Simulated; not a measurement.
System: BeSO₄ (I-4, No. 82). Method: G0W0@PBEsol (plane waves, hard PAW, contour deformation).

The cell has the measured lattice parameters. Conventional cell: a = 4.4900 Å, b = 4.4900 Å, c = 6.9000 Å, α = 90.00°, β = 90.00°, γ = 90.00°.

One run with a 6×6×6 mesh, response cutoff 100 eV and 290 empty bands, not extrapolated in mesh or basis; no spin–orbit coupling.

Highest filled and lowest empty level by k point (fractions of the reciprocal vectors of the cell (-2.245 2.245 3.450) (2.245 -2.245 3.450) (2.245 2.245 -3.450) Å; eV from the valence maximum of each method):

```json
[
 {"k": "0 0 0", "PBEsol filled": "-0.17", "PBEsol empty": "6.85", "QP filled": "-0.22", "QP empty": "10.04"},
 {"k": "0 0 -0.5", "PBEsol filled": "-0.15", "PBEsol empty": "8.30", "QP filled": "-0.17", "QP empty": "12.44"},
 {"k": "0 0.167 0", "PBEsol filled": "-0.14", "PBEsol empty": "7.26", "QP filled": "-0.18", "QP empty": "10.58"},
 {"k": "0.167 0.333 0.167", "PBEsol filled": "-0.11", "PBEsol empty": "8.24", "QP filled": "?", "QP empty": "?"},
 {"k": "0.167 -0.5 -0.333", "PBEsol filled": "-0.09", "PBEsol empty": "8.38", "QP filled": "-0.12", "QP empty": "12.28"},
 {"k": "0.167 -0.333 0.333", "PBEsol filled": "-0.16", "PBEsol empty": "8.16", "QP filled": "-0.21", "QP empty": "11.87"},
 {"k": "0.167 -0.333 -0.5", "PBEsol filled": "-0.10", "PBEsol empty": "8.41", "QP filled": "-0.14", "QP empty": "12.37"},
 {"k": "0.167 -0.333 -0.333", "PBEsol filled": "-0.14", "PBEsol empty": "8.39", "QP filled": "?", "QP empty": "?"}
]
```

**Question.** Estimate the withheld levels to about 0.1 eV.

**Answer.** 
- 0.167 0.333 0.167, QP filled: -0.15
- 0.167 0.333 0.167, QP empty: 12.32
- 0.167 -0.333 -0.333, QP filled: -0.17
- 0.167 -0.333 -0.333, QP empty: 12.26

Note: cell and atoms aren't relaxed at this level.

The program is a quantum-chemistry and plane-wave code.
